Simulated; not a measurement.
A 73-atom cell of N on the O site + 1 H in alpha quartz, charge 0, off equilibrium (a step of a relaxation). The numbers are results of PBE, PAW (plane waves to 420 eV), not measurements. 2×2×2 Γ-centred k-points, no spin polarisation. The relaxation began from host sites, with small random moves. Other starts of this defect can end lower.

```
73
Lattice="10.042 0.000 0.000 -5.021 8.697 0.000 0.000 0.000 11.019" Properties=species:S:1:pos:R:3 pbc="T T T"
Si    -1.148     2.038     1.828
Si     2.385    -0.004     3.671
Si     1.262     2.282     0.029
N     -1.129     3.224     2.975
O      0.187     1.781     1.133
O      1.442     1.060     4.409
O      0.882     3.653     4.777
O      3.346     0.691     2.537
O      2.757     2.538     0.703
Si    -1.205     2.073     7.349
Si     2.388    -0.007     9.183
Si     1.344     2.269     5.458
O     -1.066     3.244     8.478
O      0.244     1.810     6.644
O      1.431     1.110     9.885
O      0.826     3.655    10.322
O      3.344     0.689     8.044
O      2.760     2.550     6.210
Si    -3.716     6.419     1.838
Si    -0.083     4.385     3.706
Si    -1.188     6.622     0.000
O     -3.586     7.577     2.968
O     -2.216     6.167     1.156
O     -1.094     5.443     4.431
O     -1.685     8.006     4.813
O      0.842     5.049     2.484
O      0.247     6.901     0.701
Si    -3.701     6.416     7.351
Si    -0.111     4.354     9.182
Si    -1.190     6.620     5.514
O     -3.576     7.591     8.480
O     -2.277     6.151     6.642
O     -1.066     5.459     9.880
O     -1.691     8.004    10.314
O      0.829     5.032     8.047
O      0.249     6.900     6.218
Si     3.819     2.070     1.830
Si     7.391     0.049     3.647
Si     6.330     2.284    -0.001
O      3.958     3.240     2.965
O      5.258     1.804     1.124
O      6.462     1.116     4.438
O      5.847     3.617     4.848
O      8.383     0.710     2.490
O      7.728     2.512     0.690
Si     3.828     2.073     7.338
Si     7.419     0.002     9.175
Si     6.320     2.230     5.545
O      3.950     3.241     8.485
O      5.271     1.807     6.637
O      6.453     1.108     9.890
O      5.856     3.660    10.308
O      8.357     0.697     8.046
O      7.743     2.495     6.209
Si     1.316     6.419     1.845
Si     4.896     4.353     3.675
Si     3.828     6.628     0.007
O      1.446     7.590     2.963
O      2.756     6.147     1.139
O      3.955     5.463     4.385
O      3.334     8.000     4.809
O      5.814     5.088     2.539
O      5.258     6.898     0.711
Si     1.316     6.427     7.352
Si     4.908     4.346     9.190
Si     3.817     6.620     5.508
O      1.447     7.585     8.472
O      2.757     6.145     6.646
O      3.951     5.454     9.881
O      3.341     7.998    10.316
O      5.843     5.045     8.049
O      5.259     6.902     6.217
H      0.759     5.295     4.323
```

**Question.** Which atoms (counted from 1) feel the largest forces, and how much energy is released by the end of this relaxation?

**Answer.** 
```
atom     Fx     Fy     Fz  size (eV/Å)
----  -----  -----  -----  -----------
Si20  -4.73  -5.06  -4.28         8.14
H73    3.22   3.66   2.14         5.32
Si1   -4.16   2.99   0.48         5.14
O5     3.96  -0.80  -2.41         4.70
O44   -1.64  -3.00   1.88         3.90
Si12  -0.37  -1.22   2.78         3.05
```
Relaxation lowers the energy by 6.20 eV.
